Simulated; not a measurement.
Input and output of a self-consistent single point for Ag (Im-3m, 1 atom in the cell) (unnamed code).

Level of theory: LDA (PW92), default PAW files made with PBE (plane waves; the unnamed code).

The change in words: lattice scaled by 0.98; kpoints.mp_grid.grid: 14 14 14 → 9 9 9. Reference geometry:
```
Ag
1.0
   -1.66393     1.66393     1.66393
    1.66393    -1.66393     1.66393
    1.66393     1.66393    -1.66393
Ag
1
Direct
  0.00000   0.00000   0.00000
```

Reference input (self-consistent single point, DFT, LDA (PW92), plane waves, default PAW files made with PBE): basis.ecutwfc = 30.9 Ry; kpoints.mp_grid.grid = 14 14 14; hamiltonian.xc = lda; hamiltonian.pseudopotentials = {kind: paw} (the program's default PAW files); scf.occupations.method = fermi_dirac; scf.occupations.width = 0.0073 Ry. This run's input differs from it in these lines:

Unnamed-code input:
```diff
@@ -3,5 +3,5 @@
   lattice:
-    - [-1.663933, 1.663933, 1.663933]
-    - [1.663933, -1.663933, 1.663933]
-    - [1.663933, 1.663933, -1.663933]
+    - [-1.630654, 1.630654, 1.630654]
+    - [1.630654, -1.630654, 1.630654]
+    - [1.630654, 1.630654, -1.630654]
   atoms:
@@ -12,3 +12,3 @@
   mp_grid:
-    grid: [14, 14, 14]
+    grid: [9, 9, 9]
 hamiltonian:
```

Output, abridged:

```
SCF iter   1: F=—  HF=-7458.104868 eV  |F-HF|=—  |Δ(HF+E_count)|=         —  Δρ=1.36e-2  dr2=2.64e-2  ethr=1.77e-3  ⟨swp⟩=4.7  Hψ=2408  notcnv=0
all-band conjugate gradients solve this SCF's bands
preconditioner: auto → Kerker (q_TF=auto, 2.770 Å⁻¹)
SCF iter   2: F=—  HF=-7458.096909 eV  |F-HF|=—  |Δ(HF+E_count)|=   7.96e-3  Δρ=4.51e-3  dr2=2.25e-3  ethr=1.39e-4  ⟨swp⟩=2.1  Hψ=875  notcnv=0  defer=2
SCF iter   3: F=—  HF=-7458.096219 eV  |F-HF|=—  |Δ(HF+E_count)|=   6.90e-4  Δρ=1.61e-3  dr2=1.32e-4  ethr=1.19e-5  ⟨swp⟩=2.2  Hψ=661  notcnv=0  defer=2
SCF iter   4: F=—  HF=-7458.096187 eV  |F-HF|=—  |Δ(HF+E_count)|=   3.26e-5  Δρ=9.43e-5  dr2=8.57e-7  ethr=6.97e-7  ⟨swp⟩=2.5  Hψ=710  notcnv=0  defer=2
SCF iter   5: F=—  HF=-7458.096201 eV  |F-HF|=—  |Δ(HF+E_count)|=   1.43e-5  Δρ=2.56e-5  dr2=4.35e-8  ethr=4.51e-9  ⟨swp⟩=2.3  Hψ=748  notcnv=0  defer=2
SCF iter   6: F=-7458.096201 eV  HF=-7458.096201 eV  |F-HF|=5.22e-9  |Δ(HF+E_count)|=  5.32e-10  Δρ=6.23e-6  dr2=6.64e-9  ethr=2.29e-10  ⟨swp⟩=2.5  Hψ=1615  notcnv=0
SCF 1 converged in 6 iterations: F = -7458.096201 eV  dr2 = 6.64e-9
Free energy (F): -7458.096201 eV
Internal energy: -7458.084955 eV  (E = F + TS)
E sigma→0 (E₀):  -7458.090578 eV
Entropy (-TS):   -0.011246 eV (-11.246 meV/atom)
Fermi energy:    16.510900 eV
--- Forces (eV/Å), atoms counted from 1 ---
  atom   1  Ag    -0.00000000     0.00000000     0.00000000
--- Stress (GPa, compression-positive) ---
       -7.999431      -0.000000       0.000000
        0.000000      -7.999431       0.000000
       -0.000000       0.000000      -7.999431
  P = ⅓ Tr σ = -7.9994 GPa (-79.994 kbar)
  The stress holds the Pulay correction. Without it, at fixed plane waves, as pw.x and ABINIT print it: P = -8.0188 GPa
```

The run converged in 6 iterations. Against the reference run the free energy goes down by 88.4 meV/atom and the pressure goes from -12.25 to -8.00 GPa. Both the smaller cell and the coarser k-mesh enter these differences, so they aren't the effect of compression alone.

This bcc cell is a hypothetical phase: silver is fcc at ambient conditions. The starting cell comes from a database of computed structures, without a prior relaxation at this level. Its lattice was rescaled by up to half a per cent. For this run, on top of that: lattice scaled by 0.98. With a pressure of about -8 GPa the cell is away from its equilibrium volume at this level. The unnamed code's pressure includes its estimate of the finite-basis (Pulay) stress.
